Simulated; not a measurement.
Base system: Ge$_{3}$N$_{4}$ (space group P6_3/m, No. 176; a = 8.129 Å, c = 3.114 Å). Axes: x lies along a and z along c of the hexagonal cell.

Modification: the cell is stretched by 0.66 % along x with no lateral relaxation; the atoms relax in the strained cell.

The values are results of PBE, scalar-relativistic without spin-orbit coupling, not measurements.

Question: Give the band edges at the high-symmetry points of the new zone, measured from its valence-band maximum.

Answer: 
| point | valence edge (eV) | conduction edge (eV) |
|---|---|---|
| Γ | 0.00 | 1.74 |
| Z | -1.15 | 4.16 |
| D | -0.85 | 3.61 |
| B | -0.05 | 2.95 |
| A | -0.05 | 2.92 |
| E | -0.85 | 3.62 |
| C₂ | -0.85 | 3.62 |
| Y₂ | -0.05 | 2.95 |

The gap is 1.74 eV, direct at Γ.

Whether these cells are dynamically stable was not tested. Labels are those of the standard path for the cell's own space group.
